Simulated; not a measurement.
# Ladder of methods for the magnetic moment of L1₂ (Cu3Au-type) Pt3Co

Reference value: 1.64 μB (measured, temperature not stated, Co site; as tabulated in Paudyal et al. (2004), arXiv:cond-mat/0312215).

Problem. What do LDA, PBE, PBEsol, r²SCAN, B3LYP (VWN-RPA form), HSE06, r²SCAN0 give, and how far is each from the reference?

Solution. 
```csv
level (code),value (μB),cell (Å³/atom),difference (μB)
LDA,1.80,13.73,+0.16
PBE,2.01,14.66,+0.37
PBEsol,1.92,14.05,+0.28
r²SCAN,2.25,14.06,+0.61
B3LYP (VWN-RPA form),2.42,15.35,+0.78
HSE06,2.49,14.60,+0.85
r²SCAN0,2.56,14.58,+0.92
```

Of the ranked levels LDA (+0.16 μB) comes nearest. Among them r²SCAN0 (+0.92 μB) misses by most. All 7 levels lie above the reference.

Computed moments are spin moments: for ferromagnetic elements the cell's total per atom, else within a sphere about the site; measured ones can hold an orbital part. Other magnetic orders were not compared. Spin-polarised runs: LDA (parallel moments), PBE (parallel moments), PBEsol (parallel moments), r²SCAN (parallel moments), B3LYP (VWN-RPA form) (parallel moments), HSE06 (parallel moments), r²SCAN0 (parallel moments). Density-functional levels without +SOC have no spin–orbit coupling. Values are at the level's own equilibrium cell; r²SCAN at the measured cell. Cutoffs and k meshes differ between the levels. The program's density-functional and Hartree–Fock values are scalar-relativistic unless marked +SOC, with PAW data made under PBE.

Differences are worked out from the printed values.

The program is a quantum-chemistry and plane-wave code.
